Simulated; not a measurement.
# Effect of x(Te) = 0.25, 12 atoms, P2/m on PtS2

Start from PtS₂ in the CdI2 type structure (space group P-3m1, No. 164; a = 3.559 Å, c = 4.385 Å). At this level of theory its layers collapse onto one another, far closer than in real PtS₂, which is a layered semiconductor; the base here is this collapsed, metallic form.

The other end (x = 1) is TeS2 in the CdI2 type structure (space group P-3m1, No. 164; a hypothetical phase, not in the database extracts checked; layered): 22.09 Å³/atom, gap zero; this end may not be an ambient phase.

Now apply this change: a fraction x = 0.25 of the Pt sites is given to Te, ordered in a cell of 12 atoms (starting symmetry P2/m) and fully relaxed.

Level of theory: PBEsol-D3(BJ), no spin-orbit coupling. Settings: 7×13×6 k-points, 0.05 eV Fermi–Dirac smearing, for the changed cell.

- Volume per atom = 17.88 Å³ (base 16.04 Å³)
- Density = 7.50 g/cm³ (base 8.95 g/cm³)
- Shortest interatomic distance = 2.171 Å, an S–S bond formed between layers (base 2.374 Å, Pt–S)
- Band gap = zero (base zero)
- Mixing energy = +0.03 eV/atom (to 0.01 eV only: unlike meshes or grids) (against an end that may be hypothetical)
- Deviation of the volume from the linear (Vegard-type) interpolation = +1.9 %

Final structure:

```xyz
12
Lattice="7.8501 0.0000 0.0000 0.0000 3.5877 0.0000 -2.7335 0.0000 7.6188" Properties=species:S:1:pos:R:3 pbc="T T T"
Pt     0.0000     0.0000     0.0000
Pt     5.2553     1.7939     1.6138
Te     2.5583     0.0000     3.8094
Pt    -0.1388     1.7939     6.0050
S      3.6168     1.7939     7.1189
S      3.7732     0.0000     1.0747
S      0.6585     1.7939     3.7718
S     -1.6239     0.0000     5.5127
S      1.3433     0.0000     6.5441
S      1.4998     1.7939     0.4999
S      6.7404     0.0000     2.1060
S      4.4580     1.7939     3.8469
```

Cost of the whole job for the changed cell (relaxation, final SCF and bands): around 18 core-minutes (rough).

Each cell is one ordered arrangement of few atoms, which overstates ordering effects compared with a random alloy. Spin-orbit coupling, missing from the scalar runs, can matter with Pt and Te. No phonon test of stability was made. The final runs are not spin-polarised. A zero or small gap of Pt3TeS8, PtS2 and TeS2 can be the functional's error rather than a property of the material.
